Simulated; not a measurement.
Quick settings and what they miss: InSe (P1, 8 atoms in the cell)

Self-consistent single point.

```xyz
8
Lattice="4.0473 0.0000 0.0000 -2.0237 3.5051 0.0000 0.0000 0.0000 18.0521" Properties=species:S:1:pos:R:3 pbc="T T T"
In     0.0066    -0.0182    10.3854
In     0.0041     0.0269     7.6048
In    -0.0222     2.3487    16.6522
In     0.0360     2.3389     1.3982
Se     2.0029     1.1681    15.4196
Se     2.0284     1.1390     2.6668
Se     0.0088     2.3237    11.7129
Se    -0.0172     2.3565     6.3683
```

Computed with PBEsol, harder PAW files (source: dft) made with PBE (plane waves).

Base settings: basis.ecutwfc = 52.2 Ry; kpoints.mp_grid.grid = 5 5 1; kpoints.mp_grid.shift = 0.5 0.5 0.5; hamiltonian.xc = pbesol; hamiltonian.pseudopotentials = {kind: paw, source: dft}; scf.occupations.method = fixed.

Tight run (finer mesh or higher cutoff; not a proven limit): basis.ecutwfc: 52.2 Ry → 73.1 Ry; kpoints.mp_grid.grid: 5 5 1 → 7 7 2; scf.convergence.dr2_threshold: default (1e-07 eV) → 1e-09 eV. It gave top of the valence band (on the code's own zero) 6.73 eV; gap on the k-point mesh 1.31 eV; pressure -0.92 GPa; largest force (vector length) 0.434 eV/Å.

Quick runs, as changes from the base:
- A: the base itself
- B: basis.ecutwfc: 52.2 Ry → 41.9 Ry; kpoints.mp_grid.grid: 5 5 1 → 2 2 2; scf.convergence.dr2_threshold: default (1e-07 eV) → 0.0001 eV
- C: basis.ecutwfc: 52.2 Ry → 31.2 Ry; kpoints.mp_grid.grid: 5 5 1 → 3 3 3; hamiltonian.xc: pbesol → lda [LDA (PW92)]

Dashes: energy of C, another energy zero.

Gaps are read on each run's own mesh, which may miss the band edges.

† marks runs with another functional, U, potentials or spin treatment: their distance from the tight run is not a convergence error alone.

The count of work is k-points × plane waves × bands × iterations; it is no time. 

Pressures in the table are the program's without its Pulay estimate, at a fixed set of plane waves; the tight run's value above holds the estimate.

The starting cell comes from a database of computed structures (which also holds hypothetical and non-ambient phases and stackings), without a prior relaxation at this level. Its atoms were displaced at random from the sites of space group no. 187. The shifted mesh does not hold Γ, so a gap read on it misses any band edge there.

```csv
run,energy less tight (meV/atom),pressure less tight (GPa),largest miss in a force vector (eV/Å),gap on the mesh less tight (eV),count of work / tight
A,-1.9,-0.02,0.006,0.570,0.14
B,-64.7,-1.14,0.181,1.174,0.023
C†,–,-29.39,0.189,0.306,0.068
```

Among the runs at the tight run's level, the energy misses run from 1.9 to 64.7 meV/atom.

Left out of this page: 1 run of the series stopped by limits of time or memory; 2 runs of the series outside the window shown, repeating another row's setting, or not comparable.

Keys are those of the program.
